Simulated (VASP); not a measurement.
Li2S: transverse stress against strain

Li2S (antifluorite, Fm-3m, 15.066 Å³/atom and stress up to 0.02 GPa in the relaxed cell, cube axes along x, y and z) under a strain ε along a cube axis (axis z), the other axes held. PBEsol in VASP (plane waves, PAW), 600 eV, 10×10×10 Γ-centred mesh, Gaussian smearing 0.05 eV; ions are relaxed, or left where forces stay under 0.02 eV/Å, within the symmetry of each cell. Stress is positive for a compressed cell.

Here s stands for strain and y for stress xx.

| strain (%) | stress xx (GPa) |
|---|---|
| -1.50 | 0.31 |
| -1.00 | 0.20 |
| -0.50 | 0.09 |
| 0.00 | -0.02 |
| 0.50 | -0.12 |
| 1.00 | -0.22 |
| 1.50 | -0.31 |
| 3.00 | ? |

The 7 complete rows are fitted with a straight line, y against s. Means: s 0, y -0.010. About the means, the sum of products is -1.4550 and the sum of squares of s is 7.0000; the slope is their ratio. Least squares gives y = -0.010 - 0.2079·s. Residuals (row less fit): 0.008, 0.002, -0.004, -0.010, -0.006, -0.002, 0.012; standard error 0.009 (degrees of freedom: 5). The slope gives the elastic constant C12 = 20.8 ± 0.3 GPa (± standard error of the fit, which holds the terms cut off).

Q: Estimate the missing y (s = 3.00); what did the run itself give?

A: y = -0.010 - 0.2079 × 3.0 = -0.634 GPa. The calculation gives -0.57 GPa, 0.064 GPa above the prediction (7.3 % of the range of y in the table). The row lies outside the fitted rows, so this is an extrapolation. From the scatter of the fitted rows alone, a prediction at this place has a standard error of 0.013 GPa, so the miss is 4.9 times that.

A polynomial of degree 2 through the 12 other runs of the series gives -0.56 there, so most of the miss is curvature that the fit leaves out. Rows are the converged runs of the series near zero and its far end, less any whose ions stayed unrelaxed beside relaxed ones; series whose fitted rows scatter by over a few per cent of the range, as at a crossing or softening among them, aren't shown in this form. Most that stay on the fit to the last digits aren't either.
